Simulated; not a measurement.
The parent structure is Ta₂O₅ (space group Pmmm, No. 47; a = 3.670 Å, b = 3.859 Å, c = 6.433 Å; a cell from a computed database, its experimental status unchecked).

Level of theory: PBEsol, PAW, cutoff 420 eV, no spin-orbit coupling.

One change was made to it. Results:

| quantity | base | after |
|---|---|---|
| band gap | 0.32 eV | zero |
| magnetic state | not spin-polarised | ferromagnetic |
| largest site moment | 0.00 μB | 0.58 μB |
| density | 8.05 g/cm³ | 7.16 g/cm³ |

### Question
Name the change that was made.
A. Ta → Hf
B. Ta → Tl
C. Ta → W

### Answer
A, Ta → Hf. For comparison, the density in the other runs: Ta → W gives 8.58 g/cm³; Ta → Tl gives 6.56 g/cm³.

Other magnetic orders, which the real material may have, were not ruled out. Spin-orbit coupling, missing from the scalar runs, can matter with Ta. No phonon test of stability was made. As relaxed here, Hf2O5, W2O5 and Tl2O5 are hypothetical phases, not in the database extracts checked. No Hubbard U is applied, and correlation can decide whether such a compound is a metal. Tl2O5 changed shape or symmetry markedly on relaxing and may have left the parent's structure type.
